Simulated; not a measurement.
**CaZn2P2 (P-3m1, No. 164, 5 atoms in the cell; start mp-9569)**

These are PBEsol (PAW) values and carry that method's errors.

Settings: plane-wave cutoff 500 eV, 12×12×6 k mesh (along the axes of the cell as run), Fermi–Dirac smearing 0.05 eV, scalar-relativistic PAW data made under PBE.

Cell (relaxed at this level):

```cif
data_CaP2Zn2
_chemical_formula_sum 'Ca1 Zn2 P2'
_space_group_name_H-M_alt 'P-3m1'
_space_group_IT_number 164
_space_group_name_Hall '-P 3 2"'
_cell_length_a 3.98375
_cell_length_b 3.98375
_cell_length_c 6.72762
_cell_angle_alpha 90.000
_cell_angle_beta 90.000
_cell_angle_gamma 120.000
loop_
_atom_site_label
_atom_site_type_symbol
_atom_site_symmetry_multiplicity
_atom_site_Wyckoff_symbol
_atom_site_fract_x
_atom_site_fract_y
_atom_site_fract_z
_atom_site_occupancy
Ca1 Ca 1 a 0.00000 0.00000 0.00000 1
Zn1 Zn 2 d 0.66667 0.33333 0.36673 1
P1 P 2 d 0.33333 0.66667 0.26151 1
```

```json
{
  "band_gap": "0.72 eV (on the SCF k mesh)"
}
```

Note: the relaxation could not lower the start's symmetry, so the cell can be a saddle point above a distorted one.

Computed values are for the static lattice.

It cost very roughly 70 core-seconds of CPU time.

A start named mp-… is a Materials Project structure, which need not be a measured phase.
